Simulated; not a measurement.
A structure of tetragonal KNbO3 (1 0 1) on silicon (0 0 1) (film strained to the substrate, started from cuts of the bulks and a machine-learned relaxation) off equilibrium:

```
CELL_PARAMETERS angstrom
     11.60362     0.00000    -0.07826
      0.00000     3.86787     0.06344
     -2.45512     0.48721    29.22167
ATOMIC_POSITIONS crystal
  Si 0.66686 0.13027 0.08226
  Si 0.32593 0.14316 0.07864
  Si 0.00271 0.10873 0.08643
  Si 0.48982 0.23627 0.03906
  Si 0.14348 0.23334 0.03758
  Si 0.83170 0.27681 0.04514
  Si 0.85450 0.58787 0.17750
  Si 0.52070 0.59423 0.17546
  Si 0.19143 0.58881 0.17715
  Si 0.67842 0.61173 0.12905
  Si 0.34216 0.62032 0.12728
  Si 0.01180 0.59555 0.13206
  Si 0.71002 0.06019 0.26992
  Si 0.37869 0.06033 0.27020
  Si 0.04434 0.05936 0.27009
  Si 0.53266 0.07891 0.22245
  Si 0.20157 0.07524 0.22366
  Si 0.86614 0.07477 0.22372
  Si 0.89955 0.53151 0.36382
  Si 0.56787 0.53256 0.36363
  Si 0.23150 0.53198 0.36350
  Si 0.72228 0.54704 0.31671
  Si 0.38934 0.54665 0.31710
  Si 0.05485 0.54599 0.31684
  Si 0.75769 0.00397 0.45851
  Si 0.42051 0.00893 0.45441
  Si 0.08555 0.00418 0.45856
  Si 0.58054 0.02010 0.41022
  Si 0.24038 0.01937 0.41014
  Si 0.91070 0.01834 0.41075
  Si 0.94662 0.42643 0.56854
  Si 0.60594 0.49089 0.54524
  Si 0.27604 0.48616 0.54562
  Si 0.77395 0.49119 0.50478
  Si 0.43030 0.49792 0.49967
  Si 0.08981 0.49133 0.50486
  K  0.46179 0.90664 0.63805
  K  0.96686 0.89487 0.65843
  Nb 0.20531 0.39372 0.65229
  Nb 0.72506 0.39336 0.65145
  O  0.84805 0.40636 0.61035
  O  0.31008 0.41379 0.60169
  O  0.71576 0.89369 0.66088
  O  0.21591 0.89413 0.66108
  O  0.59657 0.41328 0.60111
  O  0.06324 0.40734 0.61060
  K  0.23887 0.86881 0.75541
  K  0.73523 0.86828 0.75486
  Nb 0.98661 0.36934 0.75494
  Nb 0.48622 0.37013 0.74871
  O  0.59707 0.38130 0.70594
  O  0.09923 0.38066 0.71096
  O  0.48721 0.86642 0.76242
  O  0.99170 0.86589 0.76580
  O  0.35375 0.38107 0.70632
  O  0.85594 0.38077 0.71040
  K  0.00877 0.84006 0.85815
  K  0.51036 0.84131 0.85426
  Nb 0.75787 0.34006 0.85434
  Nb 0.26127 0.34166 0.85547
  O  0.37029 0.35347 0.81094
  O  0.87271 0.35240 0.81086
  O  0.26416 0.83787 0.86790
  O  0.76176 0.83654 0.86490
  O  0.12766 0.35294 0.81277
  O  0.62831 0.35288 0.80905
  K  0.78331 0.81094 0.95697
  K  0.28593 0.80398 0.96303
  Nb 0.53321 0.31256 0.95498
  Nb 0.03377 0.31344 0.95637
  O  0.14896 0.32405 0.91492
  O  0.64722 0.32139 0.91103
  O  0.01835 0.80287 0.96897
  O  0.55627 0.80417 0.96774
  O  0.89757 0.31953 0.91281
  O  0.39803 0.32431 0.91437
```

Computed with PBE (plane waves to 420 eV, PAW). Scalar-relativistic, without spin–orbit coupling; the runs are not spin-polarised. Its k-point mesh 2×6×1, Fermi–Dirac width 0.05 eV.

Question: What forces act on the atoms (eV/Å, in the order given), and what is the pressure?

Answer: 
| atom | Fx | Fy | Fz |
|---|---|---|---|
| Si1 | 0.130 | -0.305 | 0.191 |
| Si2 | -0.002 | -0.247 | 0.341 |
| Si3 | -0.195 | -0.168 | 0.170 |
| Si4 | -0.264 | -0.136 | 1.091 |
| Si5 | 0.721 | -0.155 | 1.098 |
| Si6 | -0.109 | -0.029 | -0.338 |
| Si7 | -0.061 | 0.053 | -0.097 |
| Si8 | -0.070 | 0.002 | -0.140 |
| Si9 | -0.006 | 0.033 | -0.061 |
| Si10 | -0.074 | 0.275 | 0.326 |
| Si11 | 0.053 | 0.250 | 0.171 |
| Si12 | 0.140 | 0.189 | 0.336 |
| Si13 | -0.020 | 0.011 | -0.011 |
| Si14 | -0.007 | -0.020 | 0.038 |
| Si15 | 0.002 | 0.009 | -0.033 |
| Si16 | -0.010 | 0.050 | 0.042 |
| Si17 | -0.002 | 0.022 | 0.055 |
| Si18 | 0.016 | 0.008 | 0.051 |
| Si19 | -0.020 | -0.018 | -0.007 |
| Si20 | -0.029 | -0.004 | -0.010 |
| Si21 | 0.020 | -0.003 | -0.031 |
| Si22 | 0.016 | 0.014 | -0.033 |
| Si23 | -0.001 | 0.038 | 0.059 |
| Si24 | -0.015 | 0.028 | -0.043 |
| Si25 | -0.112 | -0.016 | -0.078 |
| Si26 | -0.013 | -0.014 | -0.176 |
| Si27 | 0.104 | -0.017 | -0.087 |
| Si28 | 0.018 | 0.004 | -0.004 |
| Si29 | -0.016 | 0.015 | -0.013 |
| Si30 | -0.016 | 0.032 | -0.172 |
| Si31 | 0.022 | -0.029 | -1.483 |
| Si32 | -0.069 | -0.083 | -0.903 |
| Si33 | 0.033 | -0.073 | -0.881 |
| Si34 | 0.156 | -0.038 | 1.411 |
| Si35 | 0.015 | -0.009 | 0.872 |
| Si36 | -0.125 | -0.045 | 1.410 |
| K37 | 0.007 | 0.000 | 0.084 |
| K38 | -0.002 | -0.008 | 0.316 |
| Nb39 | -0.634 | 0.078 | 1.073 |
| Nb40 | 0.606 | 0.077 | 1.059 |
| O41 | -0.505 | 0.032 | 0.236 |
| O42 | -0.353 | 0.093 | -0.054 |
| O43 | 0.063 | -0.015 | -0.246 |
| O44 | -0.035 | -0.020 | -0.210 |
| O45 | 0.371 | 0.097 | -0.037 |
| O46 | 0.439 | 0.024 | 0.181 |
| K47 | -0.040 | -0.008 | 0.122 |
| K48 | 0.048 | -0.007 | 0.169 |
| Nb49 | -0.112 | -0.014 | 0.554 |
| Nb50 | 0.210 | 0.000 | 0.272 |
| O51 | -0.037 | -0.004 | -0.290 |
| O52 | 0.100 | -0.004 | -0.420 |
| O53 | -0.031 | 0.001 | -0.425 |
| O54 | -0.019 | 0.004 | -0.484 |
| O55 | -0.027 | 0.003 | -0.349 |
| O56 | -0.048 | -0.008 | -0.392 |
| K57 | -0.057 | -0.002 | -0.013 |
| K58 | 0.083 | -0.006 | 0.045 |
| Nb59 | -0.020 | 0.010 | -0.614 |
| Nb60 | -0.079 | 0.015 | -1.494 |
| O61 | -0.623 | -0.020 | 0.552 |
| O62 | -0.335 | -0.012 | 0.244 |
| O63 | -0.013 | -0.002 | -0.139 |
| O64 | 0.026 | -0.024 | -0.273 |
| O65 | 0.635 | -0.015 | 0.498 |
| O66 | 0.361 | -0.017 | 0.260 |
| K67 | 0.042 | -0.031 | -0.262 |
| K68 | 0.024 | -0.022 | 0.039 |
| Nb69 | -0.085 | 0.224 | -3.124 |
| Nb70 | -0.566 | 0.193 | -2.914 |
| O71 | -0.866 | -0.040 | 1.126 |
| O72 | -0.200 | -0.049 | 0.571 |
| O73 | 0.294 | -0.012 | -0.216 |
| O74 | -0.259 | -0.039 | -0.260 |
| O75 | 0.561 | -0.038 | 0.580 |
| O76 | 0.867 | -0.062 | 1.175 |

Pressure: 0.09 GPa.
